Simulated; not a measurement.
## How the bulk modulus of TeO2 (P2₁2₁2₁, No. 19) moves with the method

No measured value is used here.

Put these levels in order of the bulk modulus that they give for TeO2 (P2₁2₁2₁, No. 19), smallest first: BLYP, LDA, r²SCAN-D4.

BLYP (11.7 GPa), LDA (29.8 GPa), r²SCAN-D4 (31.8 GPa)

Unless a cell is named, each level is at its own relaxed cell (LDA 13.96, BLYP 18.79, r²SCAN-D4 15.36 Å³/atom).

BLYP: the cell is over a tenth larger than the published one: the level's own overestimate first of all, though another phase or state, or a fault of the published cell, is possible. Each level is taken at its own relaxed cell. Cutoffs differ between the levels. The program's density-functional and Hartree–Fock values are scalar-relativistic unless marked +SOC, with PAW data made under PBE.
